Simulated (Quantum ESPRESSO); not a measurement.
How far to go with shifted k-point meshes: ZrO₂ (I4mm, 3 atoms in the cell)

```
ZrO2
1.0
    0.00000     2.55773     2.55773
    2.55773     0.00000     2.55773
    2.55773     2.55773     0.00000
Zr O
1 2
Direct
  0.00977   0.00977   0.99023
  0.25000   0.25000   0.25000
  0.75000   0.75000   0.75000
```

Level of theory: PBE, SSSP 1.1.2 efficiency (PBE) pseudopotentials (plane waves; Quantum ESPRESSO).

Base settings: ecutwfc = 55 Ry; ecutrho = 440 Ry; occupations = smearing; smearing = fd; degauss = 0.000734986 Ry; potentials = {Zr: Zr_pbe_v1.uspp.F.UPF, O: O.pbe-n-kjpaw_psl.0.1.UPF}; K_POINTS = automatic 4 4 4 0 0 0; conv_thr = 1e-11 Ry; mixing_beta = 0.4.

Shifted meshes do not hold Γ, so a gap read on them misses any band edge there.

Only quantities that move along the ladder and can be compared are tabulated.

The count of work is k-points × plane waves × bands × iterations; it is no time. 

The starting cell has typed, rounded lattice constants, without a prior relaxation at this level. Its lattice was rescaled by up to half a per cent. One atom was moved a little off its site on purpose.

Steps (K_POINTS): automatic 2 2 2 1 1 1; automatic 3 3 3 1 1 1; automatic 4 4 4 1 1 1; automatic 5 5 5 1 1 1; automatic 6 6 6 1 1 1; automatic 7 7 7 1 1 1; automatic 8 8 8 1 1 1; automatic 9 9 9 1 1 1; automatic 10 10 10 1 1 1; automatic 11 11 11 1 1 1; automatic 12 12 12 1 1 1; automatic 14 14 14 1 1 1; automatic 18 18 18 1 1 1; automatic 24 24 24 1 1 1.

### Question
What is the coarsest K_POINTS that holds the forces within 0.01 eV/Å of the last step, with all finer ones?

### Answer
automatic 3 3 3 1 1 1, at 0.0030 of the last step's count of work; the step before is off by 0.040 eV/Å.

### Question
What is the coarsest K_POINTS that holds the free energy within 0.5 meV/atom of the last step, with all finer ones?

### Answer
automatic 4 4 4 1 1 1, at 0.0055 of the last step's count of work; the step before is off by 1.5 meV/atom.

| K_POINTS | free energy less the last step's (meV/atom) | pressure (GPa) | largest difference of a force vector from the last step's (eV/Å) | gap on the mesh (eV) | count of work / last |
|---|---|---|---|---|---|
| automatic 2 2 2 1 1 1 | -22.82 | -0.66 | 0.040 | 5.110 | 0.00082 |
| automatic 3 3 3 1 1 1 | -1.45 | -0.18 | 0.004 | 4.321 | 0.0030 |
| automatic 4 4 4 1 1 1 | -0.19 | -0.16 | 0.001 | 3.931 | 0.0055 |
| automatic 5 5 5 1 1 1 | -0.01 | -0.15 | 0.000 | 3.725 | 0.012 |
| automatic 6 6 6 1 1 1 | 0.01 | -0.15 | 0.000 | 3.605 | 0.019 |
| automatic 7 7 7 1 1 1 | 0.00 | -0.15 | 0.000 | 3.530 | 0.025 |
| automatic 8 8 8 1 1 1 | 0.00 | -0.15 | 0.000 | 3.479 | 0.043 |
| automatic 9 9 9 1 1 1 | 0.00 | -0.15 | 0.000 | 3.445 | 0.052 |
| automatic 10 10 10 1 1 1 | 0.00 | -0.15 | 0.000 | 3.419 | 0.082 |
| automatic 11 11 11 1 1 1 | 0.00 | -0.15 | 0.000 | 3.400 | 0.10 |
| automatic 12 12 12 1 1 1 | 0.00 | -0.15 | 0.000 | 3.386 | 0.13 |
| automatic 14 14 14 1 1 1 | 0.00 | -0.15 | 0.000 | 3.366 | 0.20 |
| automatic 18 18 18 1 1 1 | 0.00 | -0.15 | 0.000 | 3.343 | 0.43 |
| automatic 24 24 24 1 1 1 | 0.00 | -0.15 | 0.000 | 3.328 | 1.0 |
